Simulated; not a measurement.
Functionals compared on H on monolayer hBN, one in a 3x3 cell, started at the site 'top N', in the program (plane waves, PAW). The structure was relaxed with PBE; the other rows are single points on it, each with its references at the same level. Cutoff 420 eV (500 eV for r2SCAN). The points keep PBE's geometry, so the relaxation of a polaron and the settling of charge on one site are left out. All four functionals used the same 3x3x1 mesh.

Model: 19-atom slab, 3x3x1 mesh, Fermi-Dirac 0.01 eV, dipole correction, 1 atoms held, the rest relaxed; held to the part of the start's symmetry that mesh and held atoms allow; spin-polarised, ending with about 1.0 μB a cell; orders that need a larger cell were not tried, no spin-orbit, no U, no dispersion correction. These notes are the PBE run's. RPBE: The program's check for a lower electronic state was not made. r2SCAN: The program's check for a lower electronic state was not made. HSE06: The program's check for a lower electronic state was not made. Adsorption energies are against ½ H2(g). They exceed half the bond energy of H2, so H here lies above a free H atom and the bare sheet: this state on N is at best metastable, not the most stable way for H to sit on hBN. A negative adsorption energy means that the adsorbate is more stable on the surface than in its reference.

| functional | adsorption energy (eV) | gap of the slab on its k-mesh (eV) | highest filled level below the top vacuum level (eV) | magnetic moment of the cell (μB) |
|---|---|---|---|---|
| PBE | 3.07 | 0.52 | 2.52 | 1.00 |
| RPBE | 3.17 | 0.56 | 2.45 | 1.00 |
| r2SCAN | 3.26 | 1.02 | 2.68 | 1.00 |
| HSE06 | 3.30 | 1.16 | 2.68 | 1.00 |

The program is an electronic-structure code.
